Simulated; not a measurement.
Start of a relaxation of zinc blende GaSb, (111) cell, strained to InSb (held in plane at the lattice of InSb):

```xyz
6
Lattice="4.6925 0.0000 0.0000 -2.3462 4.0638 0.0000 0.0000 0.0000 10.2824" Properties=species:S:1:pos:R:3 pbc="T T T"
Ga     0.0000     0.0000     0.0000
Sb     0.0000     0.0000     2.5706
Ga     0.0000     2.7092     3.4275
Sb     0.0000     2.7092     5.9981
Ga     2.3462     1.3546     6.8549
Sb     2.3462     1.3546     9.4255
```

Level of theory: PBE (plane waves to 420 eV, PAW). No spin–orbit coupling. Its k-point mesh 9×9×3, Fermi–Dirac width 0.01 eV.

Held fixed: cell quantities a, b, angles; free forces relaxed under 0.01 eV/Å.

Problem. What does it relax into, and how much energy is released?

Solution. The energy falls by 0.145 eV, and the end has space group R3m, which the start had and the run cannot lower.

```xyz
6
Lattice="4.6925 0.0000 0.0000 -2.3462 4.0638 0.0000 0.0000 0.0000 10.4659" Properties=species:S:1:pos:R:3 pbc="T T T"
Ga     0.0000     0.0000    -0.0439
Sb     0.0000     0.0000     2.6604
Ga     0.0000     2.7092     3.4447
Sb     0.0000     2.7092     6.1491
Ga     2.3462     1.3546     6.9334
Sb     2.3462     1.3546     9.6377
```
